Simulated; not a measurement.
## A self-consistent single point of AuZn (P1, 2 atoms in the cell) with the unnamed code

Level of theory: PBE (plane waves, PAW; the unnamed code).

This input was run:

Unnamed-code input:
```yaml
crystal:
  lattice:
    - [3.150000, 0.000000, 0.000000]
    - [0.000000, 3.150000, 0.000000]
    - [0.000000, 0.000000, 3.150000]
  atoms:
    - { symbol: Zn, position: [0.513488, 0.506134, 0.489949] }
    - { symbol: Au, position: [-0.013488, -0.006134, 0.010051] }
kpoints:
  mp_grid: { grid: [8, 8, 8] }
hamiltonian:
  xc: pbe
  pseudopotentials: { kind: paw }
scf:
  occupations: { method: gaussian, width: 0.1 eV }
output:
  forces: true
  eigenvalues: true
  stress: true
```

Log, with long lists cut:

```
WARN basis.ecutwfc = 420 eV, the default
WARN dft: RAYON_NUM_THREADS=1 ignored (pool sized by the plan → 1); use --threads N
Pseudopotentials: kind: paw
Pseudopotential: Zn, paw, valence charge 12
Pseudopotential: Au, paw, valence charge 19
Crystal: 2 atoms, lattice volume = 31.256 Å³
Basis set: ecut = 420 eV, 619 PW (Γ), exchange–correlation on 48×48×48 points (8 copies of the dense FFT grid, shifted against one another)
Bands: 20, of which v1, the nominal top of the filled ones, is band 16 counted from 1 (15 counted from 0)
Symmetry: 1 space group operations
Space group: P1 (ITA 1), of the structure as read, at distance tolerance 3.1e-5 Å
k-points: 260 of 512 (time reversal used)
Initial density: superposition of atomic densities (neutral atoms: chi_scale 0, normalization atom), corrected by the library's trained network
Initial wavefunctions: pseudopotential atomic-orbital guess
Eigensolver: davidson
Functional: x = pbe(κ = 0.804, μ = 0.2195149727645171), c = pbe(β = 0.06672455060314922)
SCF iter   1: F=—  HF=-16468.750510 eV  |F-HF|=—  |Δ(HF+E_count)|=         —  Δρ=2.37e-3  dr2=1.70e-3  ethr=1.77e-3  ⟨swp⟩=5.1  Hψ=21688  notcnv=0
all-band conjugate gradients solve this SCF's bands
preconditioner: auto → none
SCF iter   2: F=—  HF=-16468.751375 eV  |F-HF|=—  |Δ(HF+E_count)|=   8.65e-4  Δρ=1.32e-3  dr2=5.27e-4  ethr=5.47e-6  ⟨swp⟩=2.4  Hψ=10867  notcnv=0
SCF iter   3: F=—  HF=-16468.751266 eV  |F-HF|=—  |Δ(HF+E_count)|=   1.09e-4  Δρ=6.71e-4  dr2=4.54e-5  ethr=1.70e-6  ⟨swp⟩=2.3  Hψ=7286  notcnv=0
SCF iter   4: F=—  HF=-16468.751300 eV  |F-HF|=—  |Δ(HF+E_count)|=   3.35e-5  Δρ=2.68e-4  dr2=1.34e-5  ethr=1.47e-7  ⟨swp⟩=2.0  Hψ=7885  notcnv=0
SCF iter   5: F=—  HF=-16468.751295 eV  |F-HF|=—  |Δ(HF+E_count)|=   4.55e-6  Δρ=2.53e-5  dr2=1.44e-7  ethr=4.33e-8  ⟨swp⟩=2.0  Hψ=7838  notcnv=0
SCF iter   6: F=-16468.751295 eV  HF=-16468.751295 eV  |F-HF|=6.09e-9  |Δ(HF+E_count)|=   6.21e-8  Δρ=1.26e-5  dr2=1.59e-8  ethr=3.23e-10  ⟨swp⟩=5.5  Hψ=20754  notcnv=0
the last iteration of the SCF fills more bands at one k-point than at another …
SCF 1 converged in 6 iterations: F = -16468.751295 eV  dr2 = 1.59e-8
SCF converged after 6 iterations
Free energy (F): -16468.751295 eV
Harris-Foulkes:  -16468.751295 eV  (|F-HF|=6.09e-9)
Internal energy: -16468.750553 eV  (E = F + TS)
E sigma→0 (E₀):  -16468.750924 eV
Entropy (-TS):   -0.000742 eV (-0.371 meV/atom)
Fermi energy:    16.867578 eV
--- Per-component energies (eV) ---
  E_band       = -167.961525
  E_kinetic    = 736.600227
  E_local      = -3262.190302  (includes V_loc(G=0)·N_el)
  E_nonlocal   = 685.929203
  E_hartree    = 1378.563519
  E_xc         = -366.268378
  E_vxc        = -328.682574  (∫ρ·V_xc dr)
  E_paw        = -11533.392248  (= ΣΔE_a)
  E_vpaw       = -756.749014  (= ΣTr[D̂ρ^β])
  E_aug_tail   = 0.001039  (compensation charges beyond the density's cutoff)
  E_ewald      = -4107.993614
  E_smearing   = -0.000742  (= −TS)
  E_closure    = 0.000000  (closes the sum)
  Σ components = -16468.751295   (vs F -16468.751295, Δ=0.00e0)
--- Forces (eV/Å), atoms counted from 1 ---
  atom   1  Zn    -0.33018365    -0.15498832     0.25044725
  atom   2  Au     0.33019893     0.15499550    -0.25045883
  max |Σ_I F_I| component: 1.53e-5 eV/Å
--- Stress (GPa, compression-positive) ---
        5.230355       0.326024      -0.527748
        0.326024       5.482845      -0.246725
       -0.527748      -0.246725       5.370759
  P = ⅓ Tr σ = 5.3613 GPa (53.613 kbar)
  The stress holds the Pulay correction. Without it, at fixed plane waves, as pw.x and ABINIT print it: P = 5.2602 GPa
--- Band table (eV; the first three rows and the last of 260) ---
  k-point 0: bands = ["-89.1514", "-40.5765", "-40.5736", "-40.5712", "6.4016", "8.8879", "8.8971", "9.5659", "9.5881", "9.5903", "11.5722", "11.5848", "13.2654", "13.2656", "13.2761", "21.9946", "22.0079", "22.0267", "25.8076", "29.0259"]
  k-point 1: bands = ["-89.1513", "-40.5804", "-40.5744", "-40.5715", "6.6772", "8.9487", "8.9730", "9.5672", "9.5854", "9.6061", "11.5347", "11.6528", "13.0714", "13.0731", "13.2493", "20.1961", "22.5068", "22.5334", "26.7373", "28.7624"]
  k-point 2: bands = ["-89.1509", "-40.5942", "-40.5736", "-40.5706", "7.4629", "9.0964", "9.1618", "9.5646", "9.5793", "9.6547", "11.4226", "11.8163", "12.6395", "12.6481", "13.1998", "17.5223", "23.8740", "23.8870", "27.2880", "28.1423"]
  k-point 259: bands = ["-89.1486", "-40.6097", "-40.6068", "-40.6044", "9.3076", "9.3147", "9.3153", "9.9201", "9.9202", "10.5680", "10.5861", "10.5879", "13.9002", "13.9019", "18.4077", "20.5724", "20.6571", "20.6996", "20.7464", "22.9006"]
```

The run converged in 6 iterations.

The starting cell has typed, rounded lattice constants, without a prior relaxation at this level. Its atoms were displaced at random from the sites of space group no. 221. Spin-orbit coupling is off. With a pressure of about 5 GPa the cell is away from its equilibrium volume at this level. The unnamed code's pressure includes its estimate of the finite-basis (Pulay) stress.
